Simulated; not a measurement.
Start from MoSe$_{2}$ in the 2H-MoS2 type structure (space group P6_3/mmc, No. 194; a = 3.305 Å, c = 13.091 Å; layered, stacked along the Cartesian z axis).

The values are results of r2SCAN+rVV10/PAW, no SOC, earlier PAW set, not measurements.

Base values:

```
Quantity           Result
---------------  --------
Band gap          0.98 eV
Volume per atom  20.64 Å³
```

The change: the layers are restacked (two layers a cell, second shifted by a/√3 one way, start P-6m2; a/√3 is a third of the long diagonal of a hexagonal layer's cell, and shifts in brackets are in units of the in-plane vectors) and relaxed.

Starting cell:

```
CELL_PARAMETERS angstrom
     -1.65246    -2.86214     0.00000
     -1.65246     2.86214     0.00000
      0.00000     0.00000   -13.09141
ATOMIC_POSITIONS crystal
  Se 0.66667 0.33333 0.00000
  Mo 0.33333 0.66667 0.87343
  Se 0.66667 0.33333 0.74686
  Se 0.00000 0.00000 0.50000
  Mo 0.66667 0.33333 0.37343
  Se 0.00000 0.00000 0.24686
```

Problem. What happens to the band gap, gap character, energy relative to the base and volume per atom?

Solution. The band gap grows by 0.02 eV, from 0.98 eV to 1.00 eV; the gap character (in this cell's own zone, which can be folded) amounts to indirect, Γ → k = (0.182, 0.182, 0) in the run's primitive reciprocal basis; the energy rises by 1 meV/atom; the volume per atom is still 20.64 Å³.

Whether these cells are dynamically stable was not tested. k-point labels follow each cell's own Brillouin zone.
